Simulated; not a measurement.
Starting structure for OH on the 1x1 (110) surface of bcc W, one in a 1x1 cell, started at the site 'hollow W-W-W'.

```xyz
6
Lattice="2.7577 0.0000 0.0000 -0.9192 2.6000 0.0000 0.0000 0.0000 26.0000" Properties=species:S:1:pos:R:3 pbc="T T T"
W      0.9192     1.3000     9.6951
W      0.0000     0.0000    11.8698
W      0.9192     1.3000    14.1302
W      0.0000     0.0000    16.3049
O      0.4596     1.6250    17.8849
H      1.0096     1.6250    18.6849
```

Computed with PBE (plane waves to 420 eV, PAW).

Model: 6-atom slab, 6.6 Å thick at the start under the adsorbate (thin: gaps and levels are the slab's own), 12x12x1 mesh, Fermi-Dirac 0.1 eV, dipole correction, 2 atoms held, the rest relaxed; no symmetry held; no spin, no spin-orbit, no U, no dispersion correction. Held atoms (counted from 1): 1, 2.

**Question.** Which atoms move most when this structure relaxes, how far, and what energy is gained?

**Answer.** the energy falls by 0.65 eV. At the end it is bonded to 2 W. In PBE it is, or lies within 0.03 eV of, the lowest of the starts that converged. Moves over a fifth of the largest (Å, atoms counted from 1):

```tsv
atom	Δx	Δy	Δz
H6	-2.30	-0.49	-0.21
O5	-0.91	-0.31	0.12
```

Path of the relaxation:

```
step  E − E_final (eV)  largest force component (eV/Å)
----  ----------------  ------------------------------
1                0.647                           0.791
4                0.495                           0.543
6                0.416                           1.154
9                0.375                           0.101
11               0.323                           1.001
14               0.087                           0.351
16               0.005                           0.083
19               0.000                           0.011
```
